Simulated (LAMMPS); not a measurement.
Symmetric tilt boundaries about [111] in Cu (fcc) at 0 K, each the lowest of many starting structures.

Model: classical force field (static), pair style eam/alloy, file Cu_mishin1.eam.alloy; code LAMMPS.

```csv
rotation (°),energy,Σ,excess volume,plane
13.2,0.608 J/m²,57,0.17 Å,(7-81)
21.8,0.775 J/m²,21,0.24 Å,(4-51)
27.8,0.892 J/m²,13,0.28 Å,(52-7)
32.2,0.889 J/m²,39,0.26 Å,(5-72)
38.2,0.857 J/m²,7,0.15 Å,(41-5)
42.1,0.890 J/m²,93,0.23 Å,(7 -11 4)
50.6,0.857 J/m²,37,0.20 Å,(10 1 -11)
```
